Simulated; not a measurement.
Worked example: zone-centre phonon calculation of a WSe2 monolayer with vacuum (P-6m2, 3 atoms in the cell).

Method: LDA (PW92), default PAW files made with PBE (plane waves).

```
CELL_PARAMETERS angstrom
      3.30799     0.00000     0.00000
     -1.65399     2.86480     0.00000
      0.00000     0.00000    16.60817
ATOMIC_POSITIONS crystal
  W  0.00000 0.00000 0.00000
  Se 0.33333 0.66667 0.09979
  Se 0.33333 0.66667 0.90021
```

Reference input (self-consistent single point, DFT, LDA (PW92), plane waves, default PAW files made with PBE): basis.ecutwfc = 420 eV; kpoints.mp_grid.grid = 9 9 2; hamiltonian.xc = lda; hamiltonian.pseudopotentials = {kind: paw} (the program's default PAW files); scf.occupations.method = fixed. This run's input differs from it in these lines:

```diff
@@ -18,6 +18,6 @@
   occupations: { method: fixed }
-output:
-  forces: true
-  eigenvalues: true
-  stress: true
+phonons:
+  method: dfpt
+  dielectric: true
+  rigid_motions: translations
```

The program printed (abridged):

```
SCF iter   1: F=—  HF=-20898.032507 eV  |F-HF|=—  |Δ(HF+E_count)|=         —  Δρ=4.39e-3  dr2=3.69e-2  ethr=1.77e-3  ⟨swp⟩=5.1  Hψ=5342  notcnv=0  defer=116
all-band conjugate gradients solve this SCF's bands
preconditioner: auto → none
SCF iter   2: F=—  HF=-20898.049442 eV  |F-HF|=—  |Δ(HF+E_count)|=   1.69e-2  Δρ=5.17e-3  dr2=1.50e-1  ethr=8.01e-5  ⟨swp⟩=3.3  Hψ=2677  notcnv=0  defer=150
   [... lines left out ...]
SCF iter   7: F=—  HF=-20898.029022 eV  |F-HF|=—  |Δ(HF+E_count)|=   5.77e-5  Δρ=4.73e-6  dr2=4.73e-8  ethr=2.99e-9  ⟨swp⟩=2.3  Hψ=2530  notcnv=0  defer=109
SCF iter   8: F=—  HF=-20898.029022 eV  |F-HF|=—  |Δ(HF+E_count)|=   8.19e-9  Δρ=1.37e-6  dr2=1.16e-8  ethr=1.03e-10  ⟨swp⟩=3.2  Hψ=2274  notcnv=0  defer=109
SCF iter   9: F=—  HF=-20898.029022 eV  |F-HF|=—  |Δ(HF+E_count)|=   1.98e-9  Δρ=4.06e-7  dr2=1.26e-9  ethr=2.52e-11  ⟨swp⟩=2.0  Hψ=1717  notcnv=0  defer=109
SCF iter  10: F=-20898.029022 eV  HF=-20898.029022 eV  |F-HF|=7.28e-11  |Δ(HF+E_count)|=  2.33e-10  Δρ=9.65e-8  dr2=6.41e-11  ethr=1.00e-12  ⟨swp⟩=15.6  Hψ=10515  notcnv=0
SCF 1 converged in 10 iterations: F = -20898.029022 eV  dr2 = 6.41e-11
DFPT response loops at Γ: preconditioner auto → none (the input reference at scf.mixing.eps_inf says where Resta's filter doesn't serve); β = 0.50 …
── the response to a field inside a basis, on 10×10×2 k-points: an SCF that follows is theirs, and a resumed run solves both again ──
Crystal: 3 atoms, lattice volume = 157.391 Å³
Bands: 24, of which v1, the nominal top of the filled ones, is band 23 counted from 1 (22 counted from 0)
k-points: 30 of 200 (irreducible under 4 space group operations, time reversal used)
Initial density: handed on by an earlier stage of this run
Initial wavefunctions: pseudopotential atomic-orbital guess (no wavefunctions were taken with the density)
Eigensolver: Dense (30 Hₖ)
   [... lines left out ...]
WARN: field response: ε∞ stands inside a basis, on 10×10×2 points …
Free energy (F): -20898.029022 eV
Fermi energy:    1.437439 eV
   [... lines left out ...]
        242.24      1             0.4307
        244.08      1             0.4307
        245.06      1             0.0000
        301.61      1             0.0054
  optical modes at Γ + LO–TO along q̂ = [0.0000, 0.0000, 1.0000]:
      ω (cm⁻¹)  modes    IR ((D/Å)²/amu)
        170.67      2             0.0000
        242.24      2             0.8614
        245.06      1             0.0000
        301.69      1             0.0054
```

The run's two SCFs took 15 iterations in all.

Summary of the result:
```
Item                                                                                                                     Result
----------------------------------------------------------------------------------------  -------------------------------------
Free energy E − TS (on the zero of these files)                                                                  -20898.0290 eV
Top of the valence band (on the code's own zero)                                                                        1.44 eV
Gap on the k-point mesh                                                                                                 1.53 eV
Zone-centre frequencies (cm⁻¹; negative means imaginary)                                  0, 0, 0, 171, 171, 242, 242, 245, 302
ε∞ at this k-point mesh, which may be far from converged in small-gap cells (xx, yy, zz)                       6.51, 6.51, 1.50
Born charges at this mesh (mean of the diagonal, e)                                                   W -0.89, Se 0.44, Se 0.44
```

The starting cell comes from a database of computed structures (which also holds hypothetical and non-ambient phases and stackings), without a prior relaxation at this level. Its lattice was rescaled by up to half a per cent. Spin-orbit coupling is off. The frequencies listed for the zone centre hold no LO-TO term. ε∞ is that of the layer and the vacuum together, so it changes with the cell's height and is not a property of the layer alone. The LO–TO terms in the log are likewise those of the periodic stack of layers, not of a lone sheet.

Cost on one core of a shared machine: roughly 5 min.

Keys are those of the program.
